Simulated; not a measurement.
The parent structure is AlPO₄ (space group I-4, No. 82).

Space group I-4 (No. 82); a = b = 5.0344 Å, c = 7.4076 Å, α = β = γ = 90.00°

```tsv
atom	site	symmetry	x	y	z
Al	2a	-4..	0.0000	0.0000	0.0000
P	2c	-4..	0.0000	0.5000	0.2500
O	8g	1	0.0982	0.2693	0.1322
```
(The calculation used a cell of 6 atoms; values per cell refer to that cell.)

Levels (PAW): PBEsol (420 eV, no SOC); HSE06 (420 eV, scalar-relativistic without spin-orbit coupling).

Its gap is 5.76 eV with PBEsol and 7.56 eV with HSE06.

It is then changed as follows: hydrostatic tension (pressure −2 GPa).

With PBEsol the gap becomes 5.44 eV.

If the HSE06 correction stayed the same, what would the HSE06 gap be, and what does the HSE06 run give?

A rigid correction of +1.80 eV gives 7.24 eV. The HSE06 run gives 7.12 eV, so the correction itself changes by -0.12 eV.

Single points use the geometry relaxed with PBEsol. Load acts through the strain it causes; cell and atoms are relaxed under it. Whether these cells are dynamically stable was not tested.
